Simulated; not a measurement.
Start from RbBr in the rock salt structure (space group Fm-3m, No. 225; a = 7.0177 Å). Axes: x, y, z lie along the cube axes.

The values are results of PBE (PAW, spin-orbit coupling left out), not measurements.

Strains are applied to the cell and any free atomic positions relax.

One change was made to it. Results:

The pressure (mean of the normal stresses, compression positive) goes from zero to 0.20 GPa; the shortest interatomic distance decreases by 0.053 Å to 3.456 Å; the valley order (the lowest conduction-band minima on the path, energy above the VBM, named in the base's zone) changes from Γ 4.19 eV; X along ⟨100⟩ 5.67 eV to Γ 4.22 eV; X along [001] 5.64 eV; X along [100] 5.66 eV.

Which change produced these results?
(A) uniaxial strain ε_zz = −2.50 %
(B) uniaxial strain ε_zz = −1.50 %
(C) uniaxial strain ε_zz = −2.00 %
(D) uniaxial strain ε_zz = −0.50 %

B, uniaxial strain ε_zz = −1.50 %. For comparison, the valley order in the other runs: uniaxial strain ε_zz = −2.00 % gives Γ 4.23 eV; X along [001] 5.63 eV; X along [100] 5.66 eV; uniaxial strain ε_zz = −2.50 % gives Γ 4.23 eV; X along [001] 5.62 eV; X along [100] 5.65 eV; uniaxial strain ε_zz = −0.50 % gives Γ 4.20 eV; X along [001] 5.66 eV; X along [100] 5.67 eV.

The levels and masses belong to the bands next to the band gap. Whether these cells are dynamically stable was not tested.
